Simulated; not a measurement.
The slab is cubic HfO2(111), 2x2 cell, 3 O-Hf-O trilayers, lowest trilayer fixed; cell 7.2 x 7.2 Å at 60°; about 8 Å thick over the host's atoms, 12 atoms held. These are PBE-D3(BJ) (plane waves to 420 eV, PAW) values and carry that method's errors. k mesh 2 x 2 x 1. The slab states were run without spin polarisation. No spin-orbit coupling. A thicker slab, a larger cell or a denser mesh can move such energies by a tenth of an eV or more. All energies are electronic energies at 0 K, without vibrations. Each state was relaxed from one prepared geometry.

One TMG a cell is brought to cubic HfO2(111). Relaxed result near the molecule:

```
atom    x (Å)   y (Å)   z (Å)
------  -----  ------  ------
O(0)    9.059   1.133   8.484
O(1)    5.057   0.995   8.799
O(2)    7.019  -2.292   8.641
O(3)    7.198   4.140   8.371
Hf(4)   7.105  -0.030   8.133
Hf(7)   5.292   3.112   7.667
O(10)   8.700  -1.036   7.181
Ga(a0)  5.436   0.836  10.711
C(a1)   5.634   2.683  11.377
H(a2)   6.244   3.302  10.705
H(a3)   4.644   3.148  11.469
H(a4)   6.116   2.708  12.362
C(a5)   4.272  -0.562  11.475
H(a6)   3.210  -0.337  11.307
H(a7)   4.486  -1.545  11.038
H(a8)   4.424  -0.632  12.561
C(a9)   7.455   0.039  10.585
H(a10)  8.056  -0.781  10.144
H(a11)  8.144   0.857  10.816
H(a12)  7.178  -0.455  11.532
```

Question: What is the adsorption energy against the free TMG and the slab before, and how much of it is dispersion?

Answer: -1.46 eV (negative: bound); the D3 term gives -0.78 eV of it. Bonds to the surface: O(1)-Ga(a0) 1.96 Å, Hf(4)-C(a9) 2.48 Å.

Here TMG is trimethylgallium. The cubic phase is not the stable one at low temperature (that is monoclinic); the slab is cut from it, its cell and bottom layer are held, and the free layers may rumple.
